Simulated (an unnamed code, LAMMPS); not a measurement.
Random Si-Ge alloy, 5x5x5 cubic cells, lattice parameter by Vegard's rule

Cell 28.31 × 28.31 × 28.31 Å, Si342Ge658, 1000 atoms. Prepared with Tersoff's 1989 multicomponent potential (SiCGe.tersoff) (LAMMPS): minimisation of the atoms' positions in the fixed cell, which is under 3.4 GPa of tension with this potential and 0.4 GPa with PBE.

That structure was relaxed on with the unnamed code with PBE, support functions at accuracy medium on the grid of 370 eV. Basis: localised support functions (accuracy medium) on a full density matrix. k-points: zone centre alone; occupations: Fermi-Dirac, 0.020 eV; spin polarisation not allowed. Spin-orbit coupling is left out.

**Question.** What does DFT change in the classical structure?

**Answer.** The energy falls by 0.6 meV an atom over 3 steps; atoms move by 0.017 Å root mean square, 0.04 Å at most.
```
quantity                                                     classical minimum  after DFT steps
-----------------------------------------------------------  -----------------  ---------------
4-fold atoms (%)                                                         100.0            100.0
spread of bond angles (°)                                                  0.9              1.2
```
